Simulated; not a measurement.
**Polytypes of InSb**

Each stacking of close-packed layers was relaxed in full (another structure type may lie lower); h and c name layers with hexagonal and cubic neighbours, and n counts the layers along c. The k-point meshes leave errors of the order of half a meV per atom in these differences.

Levels used, each named beside its values: PBE (plane waves to 420 eV, PAW); HSE06 (plane waves to 420 eV, PAW). Geometries and values that name no level are of the first. No spin–orbit coupling; with elements this heavy it can move edges by tenths of an eV. HSE06 ran on meshes of its own (6×6×6, 6×6×3); its edges and gaps are taken over the mesh and over extra points off it, mostly where PBE has its edges.

```tsv
polytype (h, c layers)	hexagonality (%)	space group	a (Å)	c/(n a)	E − E(3C), PBE (meV/atom)	PBE gap (eV)	HSE06 gap (eV)
3C (c)	0	F-43m	4.693	0.8165	0.0	0.00	0.01
7H (hcccchc)	29	P3m1	4.688	0.8184	+3.1	–	–
6H (hcchcc)	33	P6_3mc	4.687	0.8187	+3.7	–	–
5H (hccch)	40	P3m1	4.687	0.8191	+4.4	0.00	–
12R (hcch)	50	R3m	4.685	[?]	+5.4	0.00	–
2H (hh)	100	P6_3mc	4.679	0.8228	+10.8	–	0.05
```

Q: What belongs in the gaps?

A: 
- 12R (hcch), c/(n a): 0.8196
